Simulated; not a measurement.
# TiAl: response to strain

Consider TiAl (space group P4/mmm, No. 123; a = 2.8241 Å, c = 4.0748 Å; relaxed with 0.1 eV smearing). Axes: x, y, z lie along a, b, c of the conventional cell.

Strains are applied to the cell and any free atomic positions relax.

Computed with an electronic-structure code, PBE, PAW, cutoff 420 eV, no spin-orbit coupling.

Notes on the quantities. energy relative to the base: free energy F; pressure: mean of the normal stresses, compression positive.

| case | energy relative to the base | pressure | shortest interatomic distance |
|---|---|---|---|
| base | 0 meV/atom | 0.0 GPa | 282.4 pm |
| uniaxial strain ε_xx = −3.00 % | +9.7 meV/atom | 3.7 GPa | 273.9 pm |
| uniaxial strain ε_xx = −2.50 % | +6.6 meV/atom | 3.0 GPa | 275.3 pm |
| uniaxial strain ε_xx = −2.00 % | +4.2 meV/atom | 2.4 GPa | 276.8 pm |
| uniaxial strain ε_xx = −0.50 % | +0.3 meV/atom | 0.6 GPa | 281.0 pm |
| uniaxial strain ε_xx = +0.50 % | +0.3 meV/atom | -0.6 GPa | 282.4 pm |
| uniaxial strain ε_xx = +1.00 % | +1.0 meV/atom | -1.1 GPa | 282.4 pm |
| uniaxial strain ε_xx = +1.50 % | +2.2 meV/atom | -1.6 GPa | 282.4 pm |
| uniaxial strain ε_xx = +2.50 % | +5.9 meV/atom | -2.6 GPa | 282.4 pm |
| uniaxial strain ε_xx = +3.00 % | ___ | ___ | 282.4 pm |

Problem. Fill in the withheld entries from the trend.

Solution. 
- uniaxial strain ε_xx = +3.00 %, energy relative to the base: +8.4 meV/atom
- uniaxial strain ε_xx = +3.00 %, pressure: -3.1 GPa

No phonon test of stability was made. The final runs are not spin-polarised.
